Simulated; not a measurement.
## TiS2 under a change: S → Pb

Consider TiS2 in the CdI2 type structure (space group P-3m1, No. 164; a = 3.298 Å, c = 5.341 Å; layered, stacked along the Cartesian z axis).

Perturbation: full substitution S → Pb, then cell and atoms are relaxed.

Level of theory: PBEsol-D3(BJ), without spin-orbit coupling. k-mesh 16×16×7 (Γ-centred); smearing 0.05 eV (Fermi–Dirac), for the changed cell.

```
quantity                           base   changed     shift
-----------------------------  --------  --------  --------
volume per atom                16.77 Å³  22.66 Å³  +5.89 Å³
lattice parameter a            329.8 pm  327.4 pm   -2.4 pm
c/a ratio                         1.619     2.236   +0.6162
shortest interatomic distance  238.4 pm  295.5 pm  +57.1 pm
band gap                           zero      zero         –
```

Whether these cells are dynamically stable was not tested. As relaxed here, TiPb2 is a hypothetical phase, not in the database extracts checked. All final runs are without spin polarisation. TiPb2 changed shape or symmetry markedly on relaxing and may have left the parent's structure type. TiPb2 has a high density of states at the Fermi level and may be magnetic at this level. A zero or small gap of TiS2 can be the functional's error rather than a property of the material.
